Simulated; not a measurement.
Consider the following.

```
Mo4S9
1.0
    3.17521     0.00000     0.00000
   -1.58761     2.74982     0.00000
    0.00000    -1.83321    24.77975
Mo S
4 9
Direct
  0.95632   0.91264   0.97416
  0.79693   0.59387   0.28006
  0.51531   0.03062   0.51098
  0.23563   0.47127   0.74287
  0.20190   0.40380   0.57305
  0.92223   0.84446   0.80495
  0.64280   0.28559   0.03654
  0.48150   0.96299   0.34163
  0.16192   0.32384   0.44878
  0.88221   0.76443   0.68068
  0.60308   0.20617   0.91210
  0.45795   0.91590   0.21600
  0.97552   0.95103   0.14476
```

Spin-polarised, with starting moments of sign Mo0 Mo0 Mo0 Mo0 S0 S0 S0 S0 S0 S0 S0 S+ S+.

The values are results of r2SCAN+rVV10, no spin-orbit coupling, not measurements. Γ-centred 9×9×1 mesh, Fermi–Dirac width 0.01 eV.

Q: Estimate the gap of the periodic defect cell.

A: Zero.

Q: Predict the total moment of the cell.

A: 0.0 μB.

Q: Estimate the pressure.

A: 3.0 GPa.

The magnetic state is the one reached from the starting moments; lower states were not searched for. The cell is small, so the defect concentration is several per cent and the values are those of an ordered compound; dilute-limit values will differ. Relaxations keep the symmetry of their start, so a distortion to a lower symmetry or another phase is not found.
